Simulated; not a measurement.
Starting structure for N on the 1x1 (110) surface of rutile TiO2 (cut with top plane O), one in a 2x1 cell, started at the site 'over O at depth 1.2 Å'.

Host crystal: rutile TiO2, with a band gap (PBE, scalar-relativistic without spin-orbit coupling).

```xyz
49
Lattice="5.9276 0.0000 0.0000 0.0000 6.5669 0.0000 0.0000 0.0000 31.5000" Properties=species:S:1:pos:R:3 pbc="T T T"
O      0.0000     0.0000     9.4086
O      2.9638     0.0000     9.4086
O      1.4819     4.5210    10.6043
O      4.4457     4.5210    10.6043
O      1.4819     2.0459    10.6043
O      4.4457     2.0459    10.6043
Ti     0.0000     3.2834    10.9718
Ti     2.9638     3.2834    10.9718
Ti     1.4819     0.0000    10.4724
Ti     4.4457     0.0000    10.4724
O      0.0000     0.0000    11.9874
O      2.9638     0.0000    11.9874
O      0.0000     3.2834    12.7686
O      2.9638     3.2834    12.7686
O      1.4819     1.2866    14.0409
O      4.4457     1.2866    14.0409
O      1.4819     5.2803    14.0409
O      4.4457     5.2803    14.0409
Ti     0.0000     0.0000    13.8008
Ti     2.9638     0.0000    13.8008
Ti     1.4819     3.2834    14.2264
Ti     4.4457     3.2834    14.2264
O      0.0000     3.2834    15.3565
O      2.9638     3.2834    15.3565
O      0.0000     0.0000    16.1435
O      2.9638     0.0000    16.1435
O      1.4819     4.5700    17.4591
O      4.4457     4.5700    17.4591
O      1.4819     1.9969    17.4591
O      4.4457     1.9969    17.4591
Ti     0.0000     3.2834    17.6992
Ti     2.9638     3.2834    17.6992
Ti     1.4819     0.0000    17.2736
Ti     4.4457     0.0000    17.2736
O      0.0000     0.0000    18.7314
O      2.9638     0.0000    18.7314
O      0.0000     3.2834    19.5126
O      2.9638     3.2834    19.5126
O      1.4819     1.2376    20.8957
O      4.4457     1.2376    20.8957
O      1.4819     5.3293    20.8957
O      4.4457     5.3293    20.8957
Ti     0.0000     0.0000    20.5282
Ti     2.9638     0.0000    20.5282
Ti     1.4819     3.2834    21.0276
Ti     4.4457     3.2834    21.0276
O      0.0000     3.2834    22.0913
O      2.9638     3.2834    22.0913
N      1.4819     1.2376    22.2914
```

These are PBE (plane waves to 420 eV, PAW) values and carry that method's errors.

Model: 49-atom slab, 12.7 Å thick at the start under the adsorbate, 4x3x1 mesh, Fermi-Dirac 0.01 eV, dipole correction, 24 atoms held, the rest relaxed; start symmetry kept, larger cells not searched; spin-polarised, no spin-orbit, no U, no dispersion correction. Held atoms (counted from 1): 1, 2, 3, 4, 5, 6, 7, 8, 9, 10, 11, 12, 13, 14, 15, 16, 17, 18, 19, 20, 21, 22, 23, 24.

Problem. Which atoms move most when this structure relaxes, how far, and what energy is gained?

Solution. the energy falls by 0.91 eV; the adsorbate paired with a surface O atom. The run ends with a moment of 1.0 μB a cell. At the end it is bonded to O + 3 Ti. In PBE this state lies 0.06 eV over the lowest of the starts that converged ('top O', where the adsorbate paired with a surface O atom). Moves over a fifth of the largest (Å, atoms counted from 1):

```csv
atom,Δx,Δy,Δz
O39,0.00,0.19,-0.54
N49,0.00,0.08,-0.57
O47,-0.05,0.14,0.00
O48,0.05,0.14,0.00
```

Path of the relaxation:

| step | E − E_final (eV) | largest force component (eV/Å) |
|---|---|---|
| 1 | 0.910 | 1.764 |
| 3 | 0.188 | 1.119 |
| 4 | 0.066 | 0.455 |
| 6 | 0.008 | 0.100 |
| 9 | 0.002 | 0.040 |
| 12 | 0.001 | 0.036 |
| 13 | 0.001 | 0.089 |
| 15 | 0.000 | 0.014 |
